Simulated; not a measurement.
Most stable of the computed structures of the (100) surface of silicon against the chemical potentials. Δμ(H) counts from half an H2 molecule at 0 K. Candidates: 1 pair of surface atoms bonded, no caps; unpaired: 0 pairs of surface atoms bonded, H on every dangling bond; unpaired: 0 pairs of surface atoms bonded, no caps; 1 pair of surface atoms bonded, H on every dangling bond; 1 pair of surface atoms bonded, H on 1 of 2 dangling bonds, none on a paired Si at depth 0.0 Å. Reservoirs: Si: silicon. These are constructed structures in small cells; real faces may alloy, dewet or reconstruct in larger ones, and not all known structures of the face are among them. Slabs of 20 Si atoms, Fermi-Dirac smearing of 0.025 eV. Bottom of the slabs: surface atoms bonded in pairs in every slab, H on every dangling bond, free. Relaxed from the named starts with such symmetry as they have, on meshes of like density; energies extrapolated to zero smearing; spin only where a row says so; no spin-orbit coupling, no U. Brackets mark spin-polarised runs, whose order is one that fits the cell.

All values below come from PBE (plane waves to 420 eV, PAW).

```tsv
Δμ(H) (eV)	lowest structure
-2.0	…
-1.5	1 pair of surface atoms bonded, no caps
-1.0	…
-0.5	…
0.0	1 pair of surface atoms bonded, H on every dangling bond
```

**Question.** Complete the blanks.

**Answer.** 
- -2.0, lowest structure: 1 pair of surface atoms bonded, no caps
- -1.0, lowest structure: 1 pair of surface atoms bonded, no caps
- -0.5, lowest structure: 1 pair of surface atoms bonded, H on every dangling bond
